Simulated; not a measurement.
Data:

```
ScAl
1.0
    3.37361    -0.01238    -0.04902
   -0.01238     3.38197     0.02626
   -0.04902     0.02626     3.35320
Sc Al
1 1
Direct
  0.50000   0.50000   0.50000
  0.00000   0.00000   0.00000
```

No spin polarisation.

The values are results of PBEsol (plane waves to 420 eV, PAW, spin-orbit coupling left out), not measurements. Settings: 17×17×17 k-points, 0.1 eV Fermi–Dirac smearing.

What pressure (mean of the normal stresses, compression positive) does the calculation give?

-1.5 GPa.

What is the computed band gap?

Zero.

The cells carry an imposed strain or load. No phonon test of stability was made. The final runs are not spin-polarised. The cell was made from ScAl in the CsCl type structure (space group Pm-3m, No. 221; a cell from a computed database, its experimental status unchecked) by this change: strain tensor (xx, yy, zz, yz, xz, xy) = (+0.83, +1.08, +0.22, +0.79, −1.47, −0.37) %.

The program is a first-principles code.
